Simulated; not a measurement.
## Worked sum: surface energy of the Sn(100) slab, the mean of its two faces

This concerns the surface energy of the Sn(100) slab, the mean of its two faces. Reaction: 12 Sn (white tin) → cell A.

A: a slab of Sn (white tin, I4₁/amd) cut along (100), 12 atoms, rectangular cell of 5.95 × 3.22 Å (19.1 Å²), symmetry Pmna within 0.02 Å, 14.8 Å thick under 16 Å of vacuum, in-plane vectors held at the crystal's; planes from bottom to top: Sn2 × 6; all atoms within 0.5 Å of the crystal's sites, in a cell too small to show a reconstruction; spin state with PBE: run without spin.

The program with PAW potentials; structures come from PBE relaxations, nuclei static, no net charge. The program runs with its default PAW set. A dispersion term (D3(BJ), or D4 for r2SCAN) was computed beside these levels and is taken off wherever the name lacks it. The runs are scalar-relativistic, without spin-orbit coupling.

Total energies of the cells in eV, at zero smearing width. They compare only within one column; the weights balance every element.

| cell | atoms | weight | PBE |
|---|---|---|---|
| A: Sn(100) slab | 12 | +1 | -72289.11964 |
| Sn (white tin) | 2 | −6 | -12048.33756 |

PBE: (-72289.11964) − 6 × (-12048.33756) = 0.9057 eV; dividing by 2 × 19.125 Å² and converting at 16.022 J/m² per eV/Å² gives 0.38 J/m².
